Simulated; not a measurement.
Start of a relaxation of MoSe2 (1H monolayer start, 36-atom cell) (held in this type by symmetry, stable or not):

```
CELL_PARAMETERS angstrom
      9.96000     5.75041     0.00000
     -9.96000     5.75041     0.00000
      0.00000     0.00000    20.00000
ATOMIC_POSITIONS crystal
  Mo 0.16667 0.66667 0.50000
  Mo 0.33333 0.00000 0.50000
  Mo 0.16667 0.16667 0.50000
  Mo 0.33333 0.50000 0.50000
  Mo 0.50000 0.83333 0.50000
  Mo 0.50000 0.33333 0.50000
  Mo 0.66667 0.66667 0.50000
  Mo 0.83333 0.00000 0.50000
  Mo 0.66667 0.16667 0.50000
  Mo 0.83333 0.50000 0.50000
  Mo 0.00000 0.83333 0.50000
  Mo 0.00000 0.33333 0.50000
  Se 0.16667 0.50000 0.57800
  Se 0.33333 0.83333 0.57800
  Se 0.16667 0.00000 0.57800
  Se 0.33333 0.33333 0.57800
  Se 0.50000 0.66667 0.57800
  Se 0.50000 0.16667 0.57800
  Se 0.66667 0.50000 0.57800
  Se 0.83333 0.83333 0.57800
  Se 0.66667 0.00000 0.57800
  Se 0.83333 0.33333 0.57800
  Se 0.00000 0.66667 0.57800
  Se 0.00000 0.16667 0.57800
  Se 0.16667 0.50000 0.42200
  Se 0.33333 0.83333 0.42200
  Se 0.16667 0.00000 0.42200
  Se 0.33333 0.33333 0.42200
  Se 0.50000 0.66667 0.42200
  Se 0.50000 0.16667 0.42200
  Se 0.66667 0.50000 0.42200
  Se 0.83333 0.83333 0.42200
  Se 0.66667 0.00000 0.42200
  Se 0.83333 0.33333 0.42200
  Se 0.00000 0.66667 0.42200
  Se 0.00000 0.16667 0.42200
```

Calculation: PBE (plane waves to 420 eV, PAW). No spin–orbit coupling; the runs are not spin-polarised. Its k-point mesh 3×3×1, Fermi–Dirac width 0.01 eV.

Held fixed: cell quantities c, alpha, beta; free forces relaxed under 0.03 eV/Å.

Problem. What does it relax into, and how much energy is released?

Solution. The energy falls by 2.517 eV, and the end has space group P-6m2, which the start had and the run cannot lower.

```
CELL_PARAMETERS angstrom
      9.95968     5.75023     0.00000
     -9.95968     5.75023     0.00000
      0.00000     0.00000    20.00000
ATOMIC_POSITIONS crystal
  Mo 0.16667 0.66667 0.50000
  Mo 0.33333 0.00000 0.50000
  Mo 0.16667 0.16667 0.50000
  Mo 0.33333 0.50000 0.50000
  Mo 0.50000 0.83333 0.50000
  Mo 0.50000 0.33333 0.50000
  Mo 0.66667 0.66667 0.50000
  Mo 0.83333 0.00000 0.50000
  Mo 0.66667 0.16667 0.50000
  Mo 0.83333 0.50000 0.50000
  Mo 0.00000 0.83333 0.50000
  Mo 0.00000 0.33333 0.50000
  Se 0.16667 0.50000 0.58344
  Se 0.33333 0.83333 0.58344
  Se 0.16667 0.00000 0.58344
  Se 0.33333 0.33333 0.58344
  Se 0.50000 0.66667 0.58344
  Se 0.50000 0.16667 0.58344
  Se 0.66667 0.50000 0.58344
  Se 0.83333 0.83333 0.58344
  Se 0.66667 0.00000 0.58344
  Se 0.83333 0.33333 0.58344
  Se 0.00000 0.66667 0.58344
  Se 0.00000 0.16667 0.58344
  Se 0.16667 0.50000 0.41656
  Se 0.33333 0.83333 0.41656
  Se 0.16667 0.00000 0.41656
  Se 0.33333 0.33333 0.41656
  Se 0.50000 0.66667 0.41656
  Se 0.50000 0.16667 0.41656
  Se 0.66667 0.50000 0.41656
  Se 0.83333 0.83333 0.41656
  Se 0.66667 0.00000 0.41656
  Se 0.83333 0.33333 0.41656
  Se 0.00000 0.66667 0.41656
  Se 0.00000 0.16667 0.41656
```
